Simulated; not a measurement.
**How the band gap of LiC (Immm, No. 71; cell taken from a computed entry) moves with the method**

No measured value is used here.

```tsv
level (code)	value (eV)
dielectric-dependent PBEsol hybrid	5.58 (direct)
HSE06	(withheld)
PBE0	5.32 (direct)
```

Question: What belongs in the gaps?

Answer: 
- HSE06, value (eV): 4.57 (direct)

Computed values are for a static lattice.  The dielectric-dependent PBEsol hybrid took an exact-exchange fraction of 0.293 (1/ε∞ as computed). Values are at the PBEsol cell. The program's density-functional and Hartree–Fock values are scalar-relativistic unless marked +SOC, with PAW data made under PBE.
